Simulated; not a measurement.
Take Ni$_{3}$Sn (space group P6_3/mmc, No. 194; a = 5.231 Å, c = 4.193 Å; non-magnetic) as the base.

Level of theory: PBEsol (PAW, no SOC).

Before the change:

| Quantity | Value |
|---|---|
| Lattice parameter a | 5.231 Å |
| Band gap | zero |
| c/a ratio | 0.801 |

Perturbation: cell and atoms relaxed at a pressure of 7.5 GPa.

Estimate the effect on the lattice parameter a, band gap and c/a ratio.

The lattice parameter a shrinks by 0.065 Å (5.231 Å → 5.166 Å); the band gap remains zero; the c/a ratio stays essentially unchanged (0.801 against 0.803).

Load acts through the strain it causes; cell and atoms are relaxed under it. Stability against distortions was not tested. No other phases were tried under pressure. Seeded moments were not kept for the base. All final runs are without spin polarisation.
